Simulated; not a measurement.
Start of a relaxation of monoclinic HfO2 with two La and one O vacancy, 48 sites, prepared with a machine-learned potential:

```xyz
47
Lattice="10.3230 0.0000 0.0000 0.0000 10.4240 0.0000 -0.8983 0.0000 5.2765" Properties=species:S:1:pos:R:3 pbc="T T T"
La     0.6548     2.5345     3.9016
Hf     0.8076     7.6002     3.6850
Hf     5.9079     2.3512     3.7473
Hf     5.8540     7.6771     3.7028
Hf     3.4794     2.8192     1.6049
Hf     3.4413     8.0607     1.5312
La     8.6675     2.7198     1.4349
Hf     8.6283     8.0296     1.6000
Hf     3.1090     5.0514     4.1803
Hf     2.9793    10.2620     4.1803
Hf     8.0374     5.2035     4.2497
Hf     8.1134    10.1083     4.2157
Hf     1.2498     0.1531     1.0827
Hf     1.3093     5.4485     0.9894
Hf     6.3300     0.1751     1.1100
Hf     6.3655     5.4358     1.1575
O     -0.5374     0.7401     4.5078
O     -0.3850     6.0815     4.3418
O      4.6836     0.9340     4.5127
O      4.7800     6.1737     4.5312
O      4.7848     4.3038     0.8542
O      4.6474     9.5206     0.7922
O     10.1881     4.0546     0.1999
O      9.7695     9.4978     0.8710
O      4.2393     3.5413     3.4460
O      4.1902     8.7829     3.4051
O      9.3437     8.6124     3.4697
O      0.2356     1.6718     1.7958
O      0.0188     6.8365     1.7617
O      5.2561     1.7719     1.8484
O      5.1424     6.9361     1.8422
O      1.6917     4.0238     5.2820
O      1.4294     9.0673     5.1140
O      6.5285     3.9642     5.1330
O      6.5361     8.9966     5.1949
O      2.8373     1.2907     0.2181
O      2.8119     6.5984     0.1002
O      7.8484     1.1659     0.0321
O      8.0193     6.5093     0.2020
O      2.5225     1.2592     2.7892
O      2.4107     6.5501     2.7696
O      7.4486     1.1643     2.8270
O      7.4575     6.5700     2.7909
O      1.9339     4.0935     2.4852
O      1.8451     9.1405     2.4913
O      7.1766     4.0636     2.6913
O      7.0134     9.1306     2.5254
```

Computed with PBE (plane waves to 420 eV, PAW). No spin–orbit coupling. Its k-point mesh 2×2×4, Fermi–Dirac width 0.01 eV.

Held fixed: nothing of the cell; free forces relaxed under 0.03 eV/Å.

Task: What does it relax into, and how much energy is released?

Result: The energy falls by 0.893 eV, and the end has space group P1.

```xyz
47
Lattice="10.4743 0.0858 0.0241 0.0867 10.5064 -0.0823 -0.8992 -0.0491 5.3626" Properties=species:S:1:pos:R:3 pbc="T T T"
La     0.7247     2.5033     3.9618
Hf     0.8814     7.6518     3.6930
Hf     5.9442     2.3269     3.8449
Hf     6.0247     7.7560     3.7239
Hf     3.5731     2.9125     1.5673
Hf     3.6094     8.1461     1.4770
La     8.9737     2.6770     1.3126
Hf     8.8589     8.1811     1.5222
Hf     3.2496     5.1230     4.2206
Hf     3.0980    10.3232     4.1437
Hf     8.2483     5.2849     4.2768
Hf     8.3718    10.2715     4.2028
Hf     1.2162     0.1657     1.1856
Hf     1.3856     5.5252     0.9725
Hf     6.3793     0.2226     1.1715
Hf     6.5827     5.4967     1.1513
O     -0.8188     1.0584     4.9894
O     -0.3698     6.2105     4.4541
O      4.6278     1.0197     4.6550
O      4.9002     6.2788     4.6144
O      5.0044     4.3013     0.7787
O      4.8306     9.5588     0.6573
O     10.4140     4.2094     0.1970
O     10.1240     9.4585     0.6279
O      4.3696     3.6507     3.3962
O      4.3945     8.9273     3.3266
O      9.6679     8.9223     3.3279
O     -0.0901     1.1337     2.3108
O      0.0529     6.8202     1.8370
O      5.2242     1.7117     1.9521
O      5.2770     6.9469     1.8792
O      1.8169     4.0646     5.3073
O      1.5387     9.1661     5.0975
O      6.7401     3.9641     5.0660
O      6.7988     9.1026     5.1530
O      2.7883     1.3483     0.2305
O      2.9028     6.7029     0.0629
O      7.8386     1.2148     0.0580
O      8.1842     6.6026     0.1944
O      2.5080     1.2537     2.7928
O      2.5098     6.5702     2.7731
O      7.4982     1.2590     2.8992
O      7.6458     6.7232     2.8471
O      1.9558     4.0584     2.4359
O      1.9959     9.1695     2.4470
O      7.6410     4.2152     2.5706
O      7.2248     9.2641     2.4485
```
